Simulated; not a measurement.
**TiFe, response to strain**

The reference is TiFe in the CsCl type structure (space group Pm-3m, No. 221; not spin-polarised; relaxed with 0.1 eV smearing).

```
CELL_PARAMETERS angstrom
      2.91644     0.00000     0.00000
      0.00000     2.91644     0.00000
      0.00000     0.00000     2.91644
ATOMIC_POSITIONS crystal
  Ti 0.00000 0.00000 0.00000
  Fe 0.50000 0.50000 0.50000
```

Cartesian axes are those of the cell as printed.

Strains are applied to the cell and any free atomic positions relax; under stress the whole cell relaxes.

Computed with Kohn–Sham DFT with the PBEsol functional, run with PAW and 420 eV plane waves, spin-orbit coupling left out.

Candidates:
(a) uniaxial strain ε_yy = −1.57 %
(b) uniaxial stress, 0.5 GPa compression along z
(c) isotropic strain −5.70 %

Notes on the quantities. energy relative to the base: free energy F.

Order them by energy relative to the base, lowest first.

(b) uniaxial stress, 0.5 GPa compression along z (0.0 meV/atom), (a) uniaxial strain ε_yy = −1.57 % (+4.0 meV/atom), (c) isotropic strain −5.70 % (+0.284 eV/atom)

Beyond what the load breaks, stability against distortions was not tested. Starting moments died away, wholly or in part, for the base; another magnetic solution may exist. All final runs are without spin polarisation.
